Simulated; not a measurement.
Cell and atoms of liquid or glassy (it is in mid-quench) In9Ga9Zn9O38Ti: The frame is taken from the quench, at a set temperature of 1667 K (mean kinetic temperature of the ramp that ends there 1796 K), run with the CHGNet potential and a short-range wall. O atoms were pushed apart under 1.9 Å during the dynamics, to hinder bonds among them. The volume is set by the preparation, not predicted. It is a model cell: composition and starting density were chosen by hand, and all elements were melted together. Levels lie close to the Fermi energy in this frame, and no moments were tried. The stretch lasted under a few ps.

```
CELL_PARAMETERS angstrom
      9.41138     0.00000     0.00000
      0.00000     9.41138     0.00000
      0.00000     0.00000     9.41138
ATOMIC_POSITIONS crystal
  In 0.31190 0.73188 0.92039
  In 0.17042 0.12352 0.04417
  In 0.77713 0.26686 0.94099
  In 0.69007 0.75754 0.07828
  In 0.23834 0.34794 0.64978
  In 0.22045 0.00002 0.69174
  In 0.08978 0.52712 0.26906
  In 0.41211 0.41958 0.94225
  In 0.75644 0.72057 0.46216
  Ga 0.78371 0.03687 0.70288
  Ga 0.92161 0.35891 0.54659
  Ga 0.66562 0.37952 0.25690
  Ga 0.03600 0.49815 0.91569
  Ga 0.55416 0.24516 0.53913
  Ga 0.39492 0.65265 0.57328
  Ga 0.27596 0.80253 0.31950
  Ga 0.49105 0.04677 0.86780
  Ga 0.97343 0.82495 0.89096
  Zn 0.93714 0.83973 0.25855
  Zn 0.50397 0.99757 0.24218
  Zn 0.95224 0.30417 0.17539
  Zn 0.33599 0.34507 0.34493
  Zn 0.04519 0.68226 0.56481
  Zn 0.75959 0.04870 0.38604
  Zn 0.48651 0.61510 0.23624
  Zn 0.50555 0.89795 0.58466
  Zn 0.13680 0.12995 0.36799
  O  0.04079 0.73971 0.37568
  O  0.73208 0.91037 0.57887
  O  0.40815 0.39662 0.53925
  O  0.35141 0.56366 0.76588
  O  0.26820 0.02926 0.24696
  O  0.46921 0.84262 0.38908
  O  0.68337 0.61375 0.26417
  O  0.89504 0.37715 0.76721
  O  0.15844 0.29452 0.25926
  O  0.69225 0.09171 0.84914
  O  0.96135 0.02275 0.37217
  O  0.29720 0.71960 0.13627
  O  0.45533 0.14993 0.66585
  O  0.23514 0.78443 0.56154
  O  0.77363 0.66949 0.89296
  O  0.06527 0.17612 0.58893
  O  0.72047 0.22819 0.14566
  O  0.50029 0.64388 0.99983
  O  0.87634 0.38575 0.34610
  O  0.56493 0.19175 0.34196
  O  0.17050 0.91133 0.89515
  O  0.07769 0.64683 0.79355
  O  0.59478 0.96389 0.05918
  O  0.42206 0.88012 0.77217
  O  0.96548 0.15796 0.99972
  O  0.74405 0.85776 0.28881
  O  0.98763 0.93331 0.73228
  O  0.93492 0.49470 0.09050
  O  0.48458 0.39286 0.17518
  O  0.74362 0.18837 0.57776
  O  0.59311 0.66859 0.60231
  O  0.33421 0.58602 0.40684
  O  0.19048 0.38396 0.96069
  O  0.36538 0.18658 0.94551
  O  0.09195 0.47506 0.51205
  O  0.86682 0.55642 0.58166
  O  0.62442 0.40428 0.80782
  O  0.92436 0.82383 0.07050
  Ti 0.73329 0.54107 0.75624
```

Computed with PBE, scalar-relativistic without spin-orbit coupling (plane waves to 420 eV, PAW). Sampling: the zone centre alone; Fermi-Dirac width 0.1 eV; no spin polarisation. One k-point is coarse where levels lie close to the Fermi energy, as here: forces can move by some tenths of an eV/Å on a denser mesh.

Question: What static pressure (without the ions' kinetic part) does the frame have on this sampling and cutoff?

Answer: 3.09 GPa

Question: What forces act on the atoms?

Answer: 
```
atom     Fx     Fy     Fz
----  -----  -----  -----
In1   -0.25   0.68  -1.49
In2    1.49  -0.45  -0.27
In3    0.42   0.19  -0.61
In4    0.10   0.90  -0.24
In5   -2.39   0.20   1.26
In6   -1.67  -1.10  -0.49
In7   -0.22   0.87   1.31
In8    1.08   0.03   0.71
In9   -0.81  -1.13  -0.40
Ga10   4.03  -0.46  -1.29
Ga11   0.23  -0.51   0.13
Ga12   0.90  -0.28  -0.21
Ga13  -0.37  -0.58  -0.86
Ga14   0.53   0.36  -0.64
Ga15   0.03  -1.34   2.25
Ga16  -0.29   0.43   0.96
Ga17   1.11   0.45   1.32
Ga18   1.62  -0.78  -1.31
Zn19   0.93   2.89  -0.70
Zn20  -0.14   0.57  -0.46
Zn21  -1.00  -2.35  -0.73
Zn22   1.59   0.91  -0.84
Zn23   1.13  -0.73   2.49
Zn24   0.12   0.81   0.20
Zn25  -2.33  -0.42  -0.42
Zn26   1.27   0.43  -0.16
Zn27  -1.47  -1.49   1.86
O28    2.04  -2.28  -0.78
O29   -1.69  -0.85  -1.36
O30    2.80  -1.64  -1.37
O31   -0.40  -0.58  -0.89
O32    0.35  -1.38  -0.23
O33   -0.63   0.80  -0.59
O34    0.26  -2.50   0.26
O35    0.08   0.94   1.39
O36    0.25   1.55  -1.03
O37   -1.86  -0.18   1.42
O38    0.23   0.42  -0.62
O39   -1.43  -0.36   2.84
O40   -2.10  -2.61   1.52
O41    0.57   1.85   0.24
O42    0.45  -0.62  -1.61
O43    2.36   0.99  -0.08
O44    1.39   0.94  -0.71
O45    0.84  -0.94   0.21
O46   -1.30  -0.27   1.01
O47   -0.17  -0.18   2.04
O48    1.28   0.68   2.02
O49   -0.80   0.89   1.68
O50   -1.78  -0.39  -0.30
O51    0.40   1.19   0.29
O52    0.40   0.50   0.95
O53   -1.47   1.44   0.36
O54   -3.12   1.04  -1.44
O55    1.12   0.53  -0.57
O56   -1.60   1.29   0.24
O57    0.99   1.85  -1.25
O58   -0.35  -1.17   1.00
O59   -0.64   0.56  -4.27
O60   -0.43   0.50  -0.46
O61    0.86  -1.13  -0.47
O62    1.45  -1.37   0.06
O63   -2.92   1.68   0.72
O64   -1.75  -1.38   1.32
O65   -0.71  -0.30  -1.25
Ti66   1.36   2.43  -1.66
```
(forces in eV/Å)
